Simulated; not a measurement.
Start from ZnS in the zinc blende structure (space group F-43m, No. 216; a = 5.3569 Å).

The change: Cd takes the place of Zn on all its sites; the structure is relaxed again.

Levels (PAW, earlier PAW set): PBEsol (420 eV, spin-orbit coupling left out); r2SCAN (500 eV, without spin-orbit coupling); HSE06 (420 eV, no spin-orbit coupling); PBEsol+SOC (420 eV, with spin-orbit coupling); HSE06+SOC (420 eV, noncollinear with spin-orbit coupling).

One geometry, relaxed with PBEsol, under each level:

Notes on the quantities. hole mass: degenerate bands, along [100].

The valence-band top lists the three highest levels at Γ (Kramers pairs under SOC), from the VBM.

```tsv
level	band gap	lowest conduction level above the VBM at special points	valence-band top at Γ	electron mass	hole mass	pressure
PBEsol	1.01 eV	Γ 1.01 eV; L 2.89 eV; X 3.39 eV; U 4.10 eV	0.00, 0.00, 0.00 eV	0.11 mₑ (at Γ)	0.12, 0.75, 0.75 mₑ (at Γ)	0.00 GPa
r2SCAN	1.60 eV	Γ 1.60 eV; L 3.48 eV; X 3.84 eV; U 4.60 eV	–	0.15 mₑ (at Γ)	0.17, 0.76, 0.76 mₑ (at Γ)	1.79 GPa
HSE06	2.17 eV	Γ 2.17 eV; L 4.12 eV; X 4.45 eV	–	–	–	–
PBEsol+SOC	1.00 eV	Γ 1.00 eV; L 2.88 eV; X 3.37 eV; U 4.08 eV	0.00, 0.00, -0.04 eV	0.11 mₑ (at Γ)	0.16, 0.89 mₑ (at Γ)	-0.06 GPa
HSE06+SOC	2.15 eV	Γ 2.15 eV; L 4.09 eV; X 4.42 eV	0.00, 0.00, -0.06 eV	–	–	–
```

Single points use the geometry relaxed with PBEsol. Their cutoffs differ, which shifts pressures a little. Differences between runs with and without spin-orbit coupling are approximate. Effective masses come from finite differences of ±0.01 Å⁻¹. No phonon test of stability was made.
